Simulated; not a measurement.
Starting structure for the (100) surface of bcc Nb in its 1x1 cell, outermost plane spacing 1.66 Å in the ideal cut.

```yaml
crystal:
  lattice:
    - [3.31090, 0.00000, 0.00000]
    - [0.00000, 3.31090, 0.00000]
    - [0.00000, 0.00000, 26.00000]
  atoms:
    - { symbol: Nb, position: [0.50000, 0.50000, 0.30899] }
    - { symbol: Nb, position: [0.00000, 0.00000, 0.37266] }
    - { symbol: Nb, position: [0.50000, 0.50000, 0.43633] }
    - { symbol: Nb, position: [0.00000, 0.00000, 0.50000] }
    - { symbol: Nb, position: [0.50000, 0.50000, 0.56367] }
    - { symbol: Nb, position: [0.00000, 0.00000, 0.62734] }
    - { symbol: Nb, position: [0.50000, 0.50000, 0.69101] }
```

Method: PBE (plane waves to 420 eV, PAW).

Set-up: 7 atoms, 9.9 Å thick at the start (thin: gaps and levels are the slab's own); mesh 11x11x1; 0.1 eV smearing; dipole correction on; all atoms relaxed; held to the start's symmetry, so lower structures may exist; no spin, no spin-orbit, no U.

### Question
Which atoms move most when this structure relaxes, how far, and what energy is gained?

### Answer
the energy falls by 0.23 eV. Moves over a fifth of the largest (Å, atoms counted from 1):

```csv
atom,Δx,Δy,Δz
Nb1,0.00,0.00,0.18
Nb7,0.00,0.00,-0.18
```

Path of the relaxation:

```
step  E − E_final (eV)  largest force component (eV/Å)
----  ----------------  ------------------------------
1                0.232                           1.058
2                0.152                           0.875
3                0.003                           0.163
4                0.000                           0.025
5                0.000                           0.003
```
